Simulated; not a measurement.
Base system: P (space group Cmce, No. 64; layered, stacked along the Cartesian y axis; relaxed with 0.1 eV smearing).

```
CELL_PARAMETERS angstrom
      1.66135    -5.09336     0.00000
      1.66135     5.09336     0.00000
      0.00000     0.00000     4.15930
ATOMIC_POSITIONS crystal
  P  0.89348 0.10652 0.07157
  P  0.10652 0.89348 0.92843
  P  0.39348 0.60652 0.42843
  P  0.60652 0.39348 0.57157
```

Cartesian axes are those of the cell as printed.

Level of theory: PBE-D3(BJ), PAW, 420 eV (scalar-relativistic without spin-orbit coupling).

The change: uniaxial strain ε_zz = +1.69 %, all other strain components held at zero, atoms relaxed at fixed cell.

Predict the stress tensor and what it implies for the stiffness.

Stress of the strained cell less that of the base (GPa, compression positive):
```
   -0.8     0.0     0.0
    0.0     0.0     0.0
    0.0     0.0    -0.7
```

Then −Δσ_ii/ε with ε = 0.0169 gives secant stiffness values (nonlinear terms included at this strain): C33 ≈ 41 GPa and C13 ≈ 46 GPa.

Stability against distortions was not tested.
